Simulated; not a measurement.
Input and output of a self-consistent single point for a (100) slab of TiAl3 (cut from a parent of space group no. 139; 16 atoms in the cell) (unnamed code).

Computed with revPBE, PAW files made with PBE (plane waves; the unnamed code).

```
CELL_PARAMETERS angstrom
      3.72742     0.00000     0.00000
      0.00000     8.34902     0.00000
      0.00000     0.00000    19.73330
ATOMIC_POSITIONS crystal
  Ti 0.00000 0.00000 0.45158
  Ti 0.50000 0.50000 0.35473
  Ti 0.00000 0.00000 0.64527
  Ti 0.50000 0.50000 0.54842
  Al 0.50000 0.00000 0.35473
  Al 0.50000 0.25000 0.45158
  Al 0.00000 0.25000 0.35473
  Al 0.00000 0.50000 0.45158
  Al 0.00000 0.75000 0.35473
  Al 0.50000 0.75000 0.45158
  Al 0.50000 0.00000 0.54842
  Al 0.50000 0.25000 0.64527
  Al 0.00000 0.25000 0.54842
  Al 0.00000 0.50000 0.64527
  Al 0.00000 0.75000 0.54842
  Al 0.50000 0.75000 0.64527
```

Reference input (self-consistent single point, DFT, revPBE, plane waves, PAW files made with PBE): basis.ecutwfc = 420 eV; kpoints.mp_grid.grid = 6 3 1; hamiltonian.xc = revpbe; hamiltonian.pseudopotentials = {kind: paw} (the program's default PAW files); scf.occupations.method = cold; scf.occupations.width = 0.1 eV. This run's input differs from it in these lines:

Unnamed-code input:
```diff
@@ -23,3 +23,3 @@
 basis:
-  ecutwfc: 420.0
+  ecutwfc: 210.0
 kpoints:
```

The program printed (abridged):

```
SCF iter   1: F=—  HF=-16482.985741 eV  |F-HF|=—  |Δ(HF+E_count)|=         —  Δρ=4.31e-2  dr2=6.55e1  ethr=3.10e-3  ⟨swp⟩=11.0  Hψ=2716  notcnv=0
all-band conjugate gradients solve this SCF's bands
preconditioner: auto → LDOS
SCF iter   2: F=—  HF=-16475.613290 eV  |F-HF|=—  |Δ(HF+E_count)|=    7.37e0  S|Δr|=    0.00e0  Δρ=3.49e-2  dr2=9.69e0  ethr=3.10e-3  ⟨swp⟩=4.0  Hψ=1151  notcnv=0  defer=62
   [... lines left out ...]
SCF iter   9: F=—  HF=-16474.477858 eV  |F-HF|=—  |Δ(HF+E_count)|=   8.99e-3  S|Δr|=    0.00e0  Δρ=2.23e-5  dr2=4.46e-6  ethr=1.41e-8  ⟨swp⟩=3.1  Hψ=889  notcnv=0  defer=60
SCF iter  10: F=—  HF=-16474.477860 eV  |F-HF|=—  |Δ(HF+E_count)|=   2.41e-6  S|Δr|=    0.00e0  Δρ=5.86e-6  dr2=5.14e-7  ethr=5.31e-9  ⟨swp⟩=2.0  Hψ=707  notcnv=0  defer=60
SCF iter  11: F=-16474.477862 eV  HF=-16474.477861 eV  |F-HF|=1.46e-7  |Δ(HF+E_count)|=   1.11e-6  S|Δr|=    0.00e0  Δρ=1.96e-6  dr2=4.50e-8  ethr=1.19e-10  ⟨swp⟩=21.2  Hψ=3129  notcnv=0
SCF 1 converged in 11 iterations: F = -16474.477862 eV  dr2 = 4.50e-8
Stability not checked (fill_not_monotonic)
Free energy (F): -16474.477862 eV
Internal energy: -16474.494137 eV  (E = F + TS)
E sigma→0 (E₀):  -16474.483287 eV
Entropy (-TS):   0.016275 eV (1.017 meV/atom)
Fermi energy:    1.522700 eV
--- Forces (eV/Å), atoms counted from 1 ---
  atom   1  Ti     0.00000000     0.00000000     0.25464471
  atom   2  Ti     0.00000000     0.00000000    -0.27120542
  atom   3  Ti     0.00000000     0.00000000     0.27120542
  atom   4  Ti     0.00000000     0.00000000    -0.25464471
   [... lines left out ...]
  atom  16  Al     0.00000000     0.16441888     0.53978596
--- Stress (GPa, compression-positive) ---
        2.045891       0.000000       0.000000
        0.000000       1.803585       0.000000
        0.000000       0.000000       2.192788
  P = ⅓ Tr σ = 2.0141 GPa (20.141 kbar)
  The stress holds the Pulay correction. Without it, at fixed plane waves, as pw.x and ABINIT print it: P = -11.0664 GPa
```

The run converged in 11 iterations. Against the reference run the free energy goes up by 703 meV/atom and the largest force goes from 0.506 to 0.564 eV/Å.

The starting cell comes from a database of computed structures (which also holds hypothetical and non-ambient phases and stackings), without a prior relaxation at this level. The slab is cut from that crystal, and its faces are unrelaxed. Its lattice was rescaled in the plane by a random factor within 2.5 % of one. Spin polarisation is off. The cutoff lies below the one recommended for these files.
